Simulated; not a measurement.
Unnamed-code run on Mg2Sn (P6_3/mmc, 6 atoms in the cell): self-consistent single point.

Level of theory: LDA (PW92), PAW files made with PBE (plane waves; the unnamed code).

```
CELL_PARAMETERS angstrom
      5.05842     0.00000     0.00000
     -2.52921     4.38072     0.00000
      0.00000     0.00000     6.27391
ATOMIC_POSITIONS crystal
  Mg 0.00000 0.00000 0.00000
  Mg 0.00000 0.00000 0.50000
  Mg 0.66667 0.33333 0.25000
  Mg 0.33333 0.66667 0.75000
  Sn 0.66667 0.33333 0.75000
  Sn 0.33333 0.66667 0.25000
```

Reference input (self-consistent single point, DFT, PBEsol, plane waves, PAW files made with PBE): basis.ecutwfc = 420 eV; kpoints.mp_grid.grid = 5 5 4; hamiltonian.xc = pbesol; hamiltonian.pseudopotentials = {kind: paw} (the program's default PAW files); scf.occupations.method = gaussian; scf.occupations.width = 0.1 eV. This run's input differs from it in these lines:

Unnamed-code input:
```diff
@@ -17,3 +17,3 @@
 hamiltonian:
-  xc: pbesol
+  xc: lda
   pseudopotentials: { paw: { folder: ./paw }, kind: paw }
```

Log, with long lists cut:

```
SCF iter   1: F=—  HF=-19366.806333 eV  |F-HF|=—  |Δ(HF+E_count)|=         —  Δρ=2.62e-2  dr2=1.03e0  ethr=3.10e-3  ⟨swp⟩=8.3  Hψ=2820  notcnv=0
all-band conjugate gradients solve this SCF's bands
preconditioner: auto → Kerker (q_TF=auto, 2.422 Å⁻¹)
SCF iter   2: F=—  HF=-19366.492586 eV  |F-HF|=—  |Δ(HF+E_count)|=   3.14e-1  Δρ=1.34e-2  dr2=2.59e-1  ethr=1.52e-3  ⟨swp⟩=2.2  Hψ=1090  notcnv=0  defer=25
   [... lines left out ...]
SCF iter   5: F=—  HF=-19366.433228 eV  |F-HF|=—  |Δ(HF+E_count)|=   3.10e-4  Δρ=1.20e-4  dr2=3.26e-5  ethr=1.96e-6  ⟨swp⟩=2.0  Hψ=684  notcnv=0  defer=25
SCF iter   6: F=—  HF=-19366.433223 eV  |F-HF|=—  |Δ(HF+E_count)|=   5.14e-6  Δρ=4.66e-5  dr2=1.71e-6  ethr=4.80e-8  ⟨swp⟩=2.0  Hψ=1077  notcnv=0  defer=25
SCF iter   7: F=—  HF=-19366.433223 eV  |F-HF|=—  |Δ(HF+E_count)|=   1.03e-7  Δρ=1.11e-5  dr2=3.04e-7  ethr=2.51e-9  ⟨swp⟩=2.2  Hψ=1079  notcnv=0  defer=25
SCF iter   8: F=-19366.433223 eV  HF=-19366.433223 eV  |F-HF|=6.54e-9  |Δ(HF+E_count)|=   4.23e-8  Δρ=2.39e-6  dr2=1.44e-8  ethr=1.47e-10  ⟨swp⟩=11.1  Hψ=2830  notcnv=0
SCF 1 converged in 8 iterations: F = -19366.433223 eV  dr2 = 1.44e-8
Free energy (F): -19366.433223 eV
Internal energy: -19366.417649 eV  (E = F + TS)
E sigma→0 (E₀):  -19366.425436 eV
Entropy (-TS):   -0.015574 eV (-2.596 meV/atom)
Fermi energy:    8.014757 eV
--- Forces (eV/Å), atoms counted from 1 ---
  atom   1  Mg     0.00000000    -0.00000000     0.00000000
   [... zero for the other atoms too ...]
--- Stress (GPa, compression-positive) ---
       -3.217516       0.000000      -0.000000
        0.000000      -3.217516      -0.000000
       -0.000000      -0.000000      -1.969880
  P = ⅓ Tr σ = -2.8016 GPa (-28.016 kbar)
  The stress holds the Pulay correction. Without it, at fixed plane waves, as pw.x and ABINIT print it: P = -2.8098 GPa
```

The run converged in 8 iterations. Against the reference run the pressure goes from -1.23 to -2.80 GPa.

The starting cell comes from a database of computed structures (which also holds hypothetical and non-ambient phases and stackings), without a prior relaxation at this level. The unnamed code's pressure includes its estimate of the finite-basis (Pulay) stress.
